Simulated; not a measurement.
Base system: BeTe in the zinc blende structure (space group F-43m, No. 216; a = 5.664 Å). Axes: x, y, z lie along the cube axes.

Perturbation: biaxial strain −2.63 %, plane normal [001], relaxed out of plane (Cartesian); in-plane vectors clamped, the third vector and the atoms free.

Levels (PAW): PBE (420 eV, no SOC); HSE06+SOC (420 eV, with spin-orbit coupling).

The geometry is relaxed with PBE.

```
Property                                  Value
-------------------------  --------------------
PBE band gap                            1.75 eV
PBE valence-band top at Γ  0.00, 0.00, -0.27 eV
```

With HSE06+SOC at the same geometry, the band gap goes up by 0.34 eV to 2.09 eV; the valence-band top at Γ (three highest Kramers pairs, from the VBM) changes from 0.00, 0.00, -0.27 eV to 0.00, -0.18, -1.13 eV.

Single points use the geometry relaxed with PBE. The hybrid gap comes from the SCF mesh plus the semilocal run's edge points and a few special points and is an upper bound. The spin-orbit shifts are approximate. Spin-orbit coupling, missing from the scalar runs, can matter with Te. Whether these cells are dynamically stable was not tested.
